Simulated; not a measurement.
Input and output of a self-consistent single point for BAs (P1, 2 atoms in the cell) (unnamed code).

Computed with PBE, PAW files (plane waves; the unnamed code).

The change in words: lattice scaled by 0.98. Reference geometry:
```
CELL_PARAMETERS angstrom
      0.00000     2.40963     2.40963
      2.40963     0.00000     2.40963
      2.40963     2.40963     0.00000
ATOMIC_POSITIONS crystal
  B  0.25612 0.24935 0.24682
  As 0.99388 0.00064 0.00318
```

Reference input (self-consistent single point, DFT, PBE, plane waves, PAW files): kpoints.mp_grid.grid = 9 9 9; hamiltonian.xc = pbe; hamiltonian.pseudopotentials = {kind: paw} (the program's default PAW files); scf.occupations.method = fixed. This run's input differs from it in these lines:

```diff
@@ -3,5 +3,5 @@
   lattice:
-    - [0.000000, 2.409625, 2.409625]
-    - [2.409625, 0.000000, 2.409625]
-    - [2.409625, 2.409625, 0.000000]
+    - [0.000000, 2.361433, 2.361433]
+    - [2.361433, 0.000000, 2.361433]
+    - [2.361433, 2.361433, 0.000000]
   atoms:
```

Output, abridged:

```
SCF iter   1: F=—  HF=-5012.766263 eV  |F-HF|=—  |Δ(HF+E_count)|=         —  Δρ=8.27e-2  dr2=2.32e0  ethr=3.10e-3  ⟨swp⟩=4.4  Hψ=24191  notcnv=0  defer=521
all-band conjugate gradients solve this SCF's bands
preconditioner: auto → none
SCF iter   2: F=—  HF=-5012.094745 eV  |F-HF|=—  |Δ(HF+E_count)|=   6.72e-1  Δρ=2.62e-2  dr2=1.52e-1  ethr=3.10e-3  ⟨swp⟩=2.4  Hψ=10376  notcnv=0  defer=576
SCF iter   3: F=—  HF=-5012.065573 eV  |F-HF|=—  |Δ(HF+E_count)|=   2.92e-2  Δρ=1.13e-2  dr2=2.25e-2  ethr=8.47e-4  ⟨swp⟩=2.7  Hψ=7999  notcnv=0  defer=708
   [... lines left out ...]
SCF iter   5: F=—  HF=-5012.064879 eV  |F-HF|=—  |Δ(HF+E_count)|=   8.19e-4  Δρ=1.11e-3  dr2=2.45e-4  ethr=2.67e-5  ⟨swp⟩=3.0  Hψ=8728  notcnv=0  defer=730
SCF iter   6: F=—  HF=-5012.064891 eV  |F-HF|=—  |Δ(HF+E_count)|=   1.23e-5  Δρ=1.38e-4  dr2=3.72e-6  ethr=1.36e-6  ⟨swp⟩=2.9  Hψ=8760  notcnv=0  defer=730
SCF iter   7: F=—  HF=-5012.064893 eV  |F-HF|=—  |Δ(HF+E_count)|=   2.06e-6  Δρ=8.01e-6  dr2=1.27e-8  ethr=5.56e-10  ⟨swp⟩=5.3  Hψ=28215  notcnv=0
SCF iter   8: F=-5012.064893 eV  HF=-5012.064893 eV  |F-HF|=8.19e-12  |Δ(HF+E_count)|=   2.09e-8  Δρ=4.89e-7  dr2=5.37e-11  ethr=7.04e-11  ⟨swp⟩=2.4  Hψ=15868  notcnv=0
SCF 1 converged in 8 iterations: F = -5012.064893 eV  dr2 = 5.37e-11
Free energy (F): -5012.064893 eV
Internal energy: -5012.064893 eV  (E = F + TS)
E sigma→0 (E₀):  -5012.064893 eV
Fermi energy:    11.430471 eV
--- Forces (eV/Å), atoms counted from 1 ---
  atom   1  B      0.33978952    -0.27105333    -0.47236988
  atom   2  As    -0.33978890     0.27105228     0.47236837
--- Stress (GPa, compression-positive) ---
        8.088816      -1.428347      -0.825517
       -1.428347       8.103242       1.030574
       -0.825517       1.030574       8.051971
  P = ⅓ Tr σ = 8.0813 GPa (80.813 kbar)
  The stress holds the Pulay correction. Without it, at fixed plane waves, as pw.x and ABINIT print it: P = 7.9936 GPa
```

The run converged in 8 iterations. Against the reference run the free energy goes up by 17.8 meV/atom, the pressure goes from -0.73 to 8.08 GPa, the largest force goes from 0.579 to 0.642 eV/Å and the gap on the mesh goes from 1.062 to 0.994 eV.

The starting cell comes from a database of computed structures (which also holds hypothetical and non-ambient phases and stackings), without a prior relaxation at this level. Its atoms were displaced at random from the sites of space group no. 216. For this run, on top of that: lattice scaled by 0.98. With a pressure of about 8 GPa the cell is away from its equilibrium volume at this level. The unnamed code's pressure includes its estimate of the finite-basis (Pulay) stress.

Keys are those of the unnamed code.
